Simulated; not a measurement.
## As: alloy series

Take As in the A7 type structure (space group R-3m, No. 166; layered) as the base.

```
CELL_PARAMETERS angstrom
      1.89173     1.09219     3.36977
     -1.89173     1.09219     3.36977
      0.00000    -2.18438     3.36977
ATOMIC_POSITIONS crystal
  As 0.23028 0.23028 0.23028
  As 0.76972 0.76972 0.76972
```

The other end (x = 1) is Sb (space group R-3m, No. 166): 29.76 Å³/atom, gap zero.

Sb replaces a fraction x of As; each row is one arrangement (x, atoms in the cell, starting space group or random), fully relaxed.

The values are results of plane-wave PAW DFT at the PBE-D3(BJ) level (unnamed code 420 eV), spin-orbit coupling left out, not measurements.

```json
[
 {"Sb fraction x": "0", "volume per atom (Å³/atom)": "20.887"},
 {"Sb fraction x": "0.125 (Cm, 8 atoms)", "volume per atom (Å³/atom)": "22.180"},
 {"Sb fraction x": "0.375 (Cm, 8 atoms)", "volume per atom (Å³/atom)": "24.749"},
 {"Sb fraction x": "0.375 (Pm, 8 atoms)", "volume per atom (Å³/atom)": "24.057"},
 {"Sb fraction x": "0.5 (Pm, 8 atoms)", "volume per atom (Å³/atom)": "?"},
 {"Sb fraction x": "0.625 (Pm, 8 atoms)", "volume per atom (Å³/atom)": "26.833"},
 {"Sb fraction x": "0.625 (P1, 8 atoms)", "volume per atom (Å³/atom)": "26.370"},
 {"Sb fraction x": "1", "volume per atom (Å³/atom)": "29.756"}
]
```

Fit V(x) = (1 − x) V(0) + x V(1) − b x(1 − x) with the ends held (b = 0 is Vegard's rule) to the rows shown and predict the withheld row.

Least squares on the printed values gives b = -0.82 Å³/atom, against 25.322 Å³/atom from the straight line alone (largest residual 0.348 Å³/atom); this predicts 25.526 Å³/atom, and the run gives 25.613 Å³/atom, 0.087 higher.

These are small ordered cells, not random alloys; other orderings at the same x differ. With Sb present, leaving out spin-orbit coupling can change the band edges. Stability against distortions was not tested. All final runs are without spin polarisation. The zero or small gap of SbAs7, Sb3As5, SbAs and Sb5As3 can change with the level of theory.
